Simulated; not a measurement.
A periodic model of amorphous Si30N42Mg3:

```
CELL_PARAMETERS angstrom
      9.43399     0.00000     0.00000
      0.00000     9.43399     0.00000
      0.00000     0.00000     9.43399
ATOMIC_POSITIONS crystal
  Si 0.37111 0.52935 0.09771
  Si 0.52404 0.31355 0.61889
  Si 0.80364 0.40835 0.26046
  Si 0.78871 0.07451 0.35973
  Si 0.82558 0.73472 0.84248
  Si 0.51165 0.00530 0.16644
  Si 0.38064 0.29929 0.89424
  Si 0.09202 0.57009 0.18602
  Si 0.80643 0.96610 0.05894
  Si 0.67344 0.44842 0.79277
  Si 0.05562 0.92333 0.25698
  Si 0.46342 0.75344 0.15902
  Si 0.83686 0.21323 0.88845
  Si 0.77347 0.00893 0.64011
  Si 0.86417 0.33403 0.54418
  Si 0.92977 0.46736 0.95317
  Si 0.07851 0.08344 0.52180
  Si 0.50585 0.71030 0.84120
  Si 0.56038 0.84300 0.43615
  Si 0.51822 0.55343 0.39270
  Si 0.01241 0.97246 0.82258
  Si 0.10783 0.28552 0.74286
  Si 0.16574 0.67925 0.88301
  Si 0.07904 0.46978 0.45004
  Si 0.25046 0.98589 0.01228
  Si 0.37031 0.09517 0.44230
  Si 0.30549 0.52580 0.64891
  Si 0.56488 0.04115 0.87246
  Si 0.19707 0.77360 0.43207
  Si 0.56050 0.28497 0.20942
  N  0.89266 0.45257 0.40884
  N  0.51815 0.35969 0.79878
  N  0.17756 0.61222 0.53101
  N  0.68400 0.97565 0.48285
  N  0.58510 0.85914 0.25009
  N  0.76307 0.38075 0.93576
  N  0.91840 0.06302 0.95518
  N  0.10131 0.73920 0.26458
  N  0.20697 0.16892 0.43465
  N  0.14679 0.04129 0.14928
  N  0.10063 0.09550 0.70871
  N  0.88200 0.87857 0.72531
  N  0.37062 0.11114 0.90458
  N  0.00066 0.30956 0.88413
  N  0.15462 0.87144 0.89111
  N  0.45895 0.15121 0.58684
  N  0.03558 0.36592 0.59897
  N  0.45926 0.14223 0.27704
  N  0.33051 0.65900 0.77406
  N  0.61855 0.44715 0.27577
  N  0.70914 0.11713 0.77649
  N  0.62591 0.68021 0.45434
  N  0.91406 0.50931 0.13585
  N  0.67406 0.63186 0.79205
  N  0.38339 0.90042 0.09406
  N  0.88928 0.13741 0.51086
  N  0.74479 0.22571 0.25605
  N  0.39494 0.61872 0.26374
  N  0.15547 0.43761 0.28997
  N  0.25885 0.37612 0.77032
  N  0.52443 0.88454 0.79696
  N  0.63679 0.05951 0.04372
  N  0.37062 0.89338 0.46671
  N  0.48929 0.64704 0.01530
  N  0.86933 0.95680 0.23889
  N  0.07720 0.91684 0.44704
  N  0.70915 0.36656 0.62604
  N  0.98202 0.62209 0.85790
  N  0.79848 0.79514 0.01209
  N  0.19983 0.57439 0.03391
  N  0.41010 0.34856 0.07975
  N  0.43532 0.45777 0.53298
  Mg 0.21359 0.23781 0.23023
  Mg 0.34726 0.97974 0.70265
  Mg 0.77683 0.73192 0.22863
```

Methods: PBE, scalar-relativistic without spin-orbit coupling; r2SCAN, scalar-relativistic without spin-orbit coupling; HSE06, scalar-relativistic without spin-orbit coupling. Neutral PBE cell, which sets geometry, pressure and energy: sampling: a 2×2×2 Γ-centred mesh; Fermi-Dirac width 0.02 eV; no spin polarisation. Exact exchange is cut at the faces of this 9 Å cell, which leaves hybrid gaps a finite-size error.

A CHGNet melt-quench gave the starting glass, which DFT then relaxed. N atoms were pushed apart under 1.9 Å during the dynamics, to hinder bonds among them. The hot cell started wider than the set density and was brought back towards it in steps. It is the lowest in DFT energy of 2 quenches. It is a model cell: composition and starting density were chosen by hand, and all elements were melted together. No dispersion term was used. Its density started from a set value of 2.97 and ended at 2.97 g/cm³. The simulated quench (nominally 380 K/ps over its main leg) is rapid and tends to freeze in more defects than a deposited or slowly cooled glass has. Values belong to this one cell and scatter from quench to quench. The volume was held where the preparation left it.

Task: Give the pressure and the spacing of the highest filled and lowest empty levels.

Result: 
```json
{
  "Pressure on a 2×2×2 Γ-centred mesh": "-2.28 GPa",
  "Largest force and stress component on that mesh (the relaxation ran on the zone centre alone)": "0.13 eV/Å and 3.9 GPa",
  "Level gap on a 2×2×2 Γ-centred mesh (PBE)": "2.04 eV",
  "Level gap at the zone centre (PBE)": "2.09 eV",
  "Level gap at the zone centre (r2SCAN)": "2.53 eV",
  "Level gap at the zone centre (HSE06)": "3.40 eV",
  "Distance between the nearest levels spread over more than a fifth of the atoms or a third of the atoms of their main element (six at least) (PBE, zone centre)": "2.62 eV"
}
```

Task: At PBE and the zone centre, how localised are the states just below and above the Fermi level (participation number: the atoms over which a state spreads)?

Result: The highest filled state is spread over 8.3 atoms' worth, largest on N39, with weights by element (charge in smoothed Voronoi cells) N 0.89, Si 0.10, Mg 0.01. The lowest empty state is spread over 30.2 atoms' worth, largest on Si30, with weights by element (charge in smoothed Voronoi cells) N 0.49, Si 0.47, Mg 0.04.

At PBE the levels at the filled edge of the gap are localised (band-tail or defect states), and the nearest spread-out levels lie 2.6 eV apart at the zone centre.

Cut-offs for bonds: Si-Si 2.60 Å, Si-N 2.16 Å, Si-Mg 2.82 Å, N-N 1.70 Å, N-Mg 2.54 Å, Mg-Mg 3.19 Å. Two cations that share two anions don't count as bonded, nor two that share one unless they lie closer than Si-Si 2.38 Å, Si-Mg 2.74 Å, Mg-Mg 3.10 Å.

Added carriers, by PBE, scalar-relativistic without spin-orbit coupling run with an electronic-structure code on the zone centre alone. Charged cells keep the cell fixed and stand in a uniform background, with no image correction, at a width of 0.01 eV; where the count is odd the moment is locked at 1 μB, unless the neutral cell bore moments. Each starts from the undistorted neutral geometry alone. PBE's self-interaction favours spread-out carriers, so it can miss traps that a hybrid finds.

Task: What happens at PBE when the cell takes an extra electron and the atoms relax?

Result: Relaxation lowers the charged cell by 0.39 eV. The largest moves are N71 0.39 Å, Si30 0.22 Å, N57 0.18 Å, N70 0.14 Å. The level that holds the added charge spreads over 5.6 atoms' worth, most on Si30 (weight 0.39): a localised (trapped) carrier, which neighbours of that atom can share. Bonds broken: Si30-N71. Bonds formed: N71-Mg73. Made neutral again at that geometry, the cell lies +0.73 eV from the neutral start.

Task: What happens at PBE when the cell takes a hole and the atoms relax?

Result: Relaxation lowers the charged cell by 0.14 eV. The largest moves are Si26 0.08 Å, N39 0.07 Å, Mg75 0.06 Å, Mg74 0.06 Å. The level that was emptied spreads over 8.6 atoms' worth, most on N39 (weight 0.23): a partly localised carrier. No bond crosses its cut-off with a change of over 0.15 Å (metal-metal contacts aside). Made neutral again at that geometry, the cell lies +0.21 eV from the neutral start.

A PBE run started with 1 μB on atoms that lack a bond or may hold spare charge lost its moments; other starts weren't tried.
